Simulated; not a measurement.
**W, response to strain**

Start from W in the bcc (W type) structure (space group Im-3m, No. 229; a = 3.184 Å; relaxed with 0.1 eV smearing). Axes: x, y, z lie along the cube axes.

Strains are applied to the cell and any free atomic positions relax.

Level of theory: DFT with PBE, PAW potentials and a 420 eV plane-wave cutoff, spin-orbit coupling left out.

Candidates:
(a) uniaxial strain ε_zz = −3.00 %
(b) uniaxial strain ε_zz = +1.00 %
(c) uniaxial strain ε_zz = +2.00 %

Notes on the quantities. energy relative to the base: free energy F.

Order them by energy relative to the base, lowest first.

(b) uniaxial strain ε_zz = +1.00 % (+2.5 meV/atom), (c) uniaxial strain ε_zz = +2.00 % (+9.8 meV/atom), (a) uniaxial strain ε_zz = −3.00 % (+25 meV/atom)

No phonon test of stability was made. The final runs are not spin-polarised.
